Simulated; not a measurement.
Consider GaP in the zinc blende structure (space group F-43m, No. 216; a = 5.5060 Å). Axes: x, y, z lie along the cube axes.

Structures relaxed with PBE, PAW, 420 eV (no spin-orbit coupling).

Base:

Simulated powder pattern, Cu Kα1, λ = 1.54056 Å (kinematic, ideal powder, no thermal factors, no anomalous dispersion; the 14 strongest lines at most, above 2 %, up to 2θ = 90°):

```json
[
 {"2θ (°)": "28.05", "I/Imax (%)": "100", "hkl": "(111)"},
 {"2θ (°)": "32.50", "I/Imax (%)": "14", "hkl": "(200)"},
 {"2θ (°)": "46.62", "I/Imax (%)": "61", "hkl": "(220)"},
 {"2θ (°)": "55.29", "I/Imax (%)": "43", "hkl": "(311)"},
 {"2θ (°)": "57.98", "I/Imax (%)": "3.8", "hkl": "(222)"},
 {"2θ (°)": "68.06", "I/Imax (%)": "9.5", "hkl": "(400)"},
 {"2θ (°)": "75.15", "I/Imax (%)": "17", "hkl": "(331)"},
 {"2θ (°)": "77.46", "I/Imax (%)": "4.4", "hkl": "(420)"},
 {"2θ (°)": "86.53", "I/Imax (%)": "20", "hkl": "(422)"}
]
```

It is then changed as follows: compressive biaxial strain of 1.00 % in the plane normal to [001], as in epitaxy on a mismatched substrate; the out-of-plane cell vector and the atoms relax.

After the change:

Simulated powder pattern, Cu Kα1, λ = 1.54056 Å (kinematic, ideal powder, no thermal factors, no anomalous dispersion; the 14 strongest lines at most, above 2 %, up to 2θ = 90°):

```json
[
 {"2θ (°)": "28.16", "I/Imax (%)": "100", "hkl": "(111)"},
 {"2θ (°)": "32.22", "I/Imax (%)": "5.0", "hkl": "(020)"},
 {"2θ (°)": "32.83", "I/Imax (%)": "9.5", "hkl": "(200)"},
 {"2θ (°)": "46.66", "I/Imax (%)": "41", "hkl": "(220)"},
 {"2θ (°)": "47.12", "I/Imax (%)": "20", "hkl": "(202)"},
 {"2θ (°)": "54.99", "I/Imax (%)": "15", "hkl": "(131)"},
 {"2θ (°)": "55.80", "I/Imax (%)": "28", "hkl": "(311)"},
 {"2θ (°)": "58.23", "I/Imax (%)": "3.8", "hkl": "(222)"},
 {"2θ (°)": "67.41", "I/Imax (%)": "3.3", "hkl": "(040)"},
 {"2θ (°)": "68.84", "I/Imax (%)": "6.2", "hkl": "(400)"},
 {"2θ (°)": "75.28", "I/Imax (%)": "11", "hkl": "(331)"},
 {"2θ (°)": "75.96", "I/Imax (%)": "5.4", "hkl": "(313)"},
 {"2θ (°)": "86.30", "I/Imax (%)": "6.7", "hkl": "(242)"},
 {"2θ (°)": "87.29", "I/Imax (%)": "13", "hkl": "(422)"}
]
```

The indices refer to the base's conventional cell; one index is shown for lines that coincide. The space group is now I-4m2 (No. 119).

Stability against distortions was not tested.
